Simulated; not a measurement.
Start from Al2Cu (space group I4/mcm, No. 140; a = 6.0594 Å, c = 4.8739 Å). Axes: x, y, z lie along a, b, c of the conventional cell.

Structures relaxed with PBE, no SOC, earlier PAW set.

Base:

Simulated powder pattern, Co Kα, λ = 1.79026 Å (kinematic, ideal powder, no thermal factors, no anomalous dispersion; the 8 strongest lines at most, above 2 %, up to 2θ = 90°):

```tsv
2θ (°)	I/Imax (%)	hkl
24.12	100	(110)
34.37	33	(200)
44.41	50	(211)
49.40	33	(220)
49.99	75	(112)
55.70	72	(310)
56.25	60	(202)
88.18	23	(402)
```

After one change:

Simulated powder pattern, Co Kα, λ = 1.79026 Å (kinematic, ideal powder, no thermal factors, no anomalous dispersion; the 8 strongest lines at most, above 2 %, up to 2θ = 90°):

| 2θ (°) | I/Imax (%) |
|---|---|
| 25.04 | 100 |
| 35.71 | 28 |
| 45.40 | 48 |
| 49.11 | 81 |
| 51.39 | 32 |
| 55.90 | 67 |
| 58.00 | 65 |
| 86.57 | 15 |

**Question.** Name the change that was made.
A. biaxial strain −3.64 %, plane normal [001], relaxed out of plane
B. biaxial strain +0.91 %, plane normal [001], relaxed out of plane
C. uniaxial strain ε_xx = −0.81 %

**Answer.** A, biaxial strain −3.64 %, plane normal [001], relaxed out of plane. Its volume per atom is 14.35 Å³ against 14.91 Å³, and its space group is I4/mcm (No. 140).

A biaxial case was relaxed in a doubled cell and then solved in the primitive one. Whether these cells are dynamically stable was not tested. The final runs are not spin-polarised.
